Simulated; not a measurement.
Levels about the gap of amorphous Si$_{28}$C$_{28}$H$_{20}$ (76 atoms in a cell of 863 Å³, 2.20 g/cm³; zone centre alone, so wide bands show as single levels with stretches between that a denser mesh fills), at the geometry that PBE relaxed, where it gives 2.4 GPa on a denser mesh. The participation number counts the atoms over which a state spreads; weights are charges in smoothed Voronoi cells. The levels come from a single point, so bond lengths are those of that geometry. Method of the levels: PBE, scalar-relativistic without spin-orbit coupling. Sampling: the zone centre alone; Fermi-Dirac width 0.05 eV; no spin polarisation. The spacing between the highest filled and the lowest empty level is a value of this cell and mesh.

It comes from a melt-quench run on a machine-learned potential (CHGNet), relaxed afterwards by DFT. The hot cell started wider than the set density and was brought back towards it in steps. It is the lowest in DFT energy of 2 quenches. It is a model cell: composition and starting density were chosen by hand, and all elements were melted together. No dispersion term was used. Its density started from a set value of 2.20 and ended at 2.20 g/cm³. Cooling (nominally 460 K/ps over its main leg) ran many orders faster than in experiment, which tends to leave more defects and strain. A cell of this size samples the disorder only roughly. The volume was held where the preparation left it, at a PBE pressure of 2.4 GPa. Stress components on the final sampling reach 4.8 GPa. On a 2×2×2 Γ-centred mesh force components of up to 0.18 eV/Å stay, since the relaxation ran on one k-point at (1/4, 1/4, 1/4).

```tsv
E - E(highest filled), eV	filling	participation number	largest on	weight Si	weight C	weight H
-1.08	filled	33.6	Si, 4 neighbours	0.56	0.37	0.06
-0.98	filled	30.6	C, 3 neighbours	0.44	0.48	0.08
-0.82	filled	29.4	C, 3 neighbours	0.56	0.35	0.09
-0.64	filled	28.0	Si, 4 neighbours	0.59	0.33	0.08
-0.50	filled	14.1	C, 3 neighbours	0.35	0.55	0.11
-0.34	filled	18.5	C, 3 neighbours	0.42	0.52	0.06
0.00	filled	28.9	Si, 3 neighbours	0.68	0.23	0.09
0.57	empty	23.9	C, 3 neighbours	0.58	0.35	0.07
0.84	empty	27.6	Si, 3 neighbours	0.65	0.25	0.10
0.98	empty	18.9	C, 3 neighbours	0.49	0.44	0.07
1.26	empty	28.6	C, 3 neighbours	0.63	0.30	0.08
1.28	empty	25.1	Si, 3 neighbours	0.67	0.22	0.11
1.40	empty	14.9	C, 3 neighbours	0.46	0.48	0.06
1.67	empty	31.0	Si, 3 neighbours	0.63	0.25	0.12
```

Most localised among these is the filled level at -0.50 eV, on a C atom, which has 3 neighbours (Si 1.75 Å, Si 1.78 Å, Si 1.83 Å).
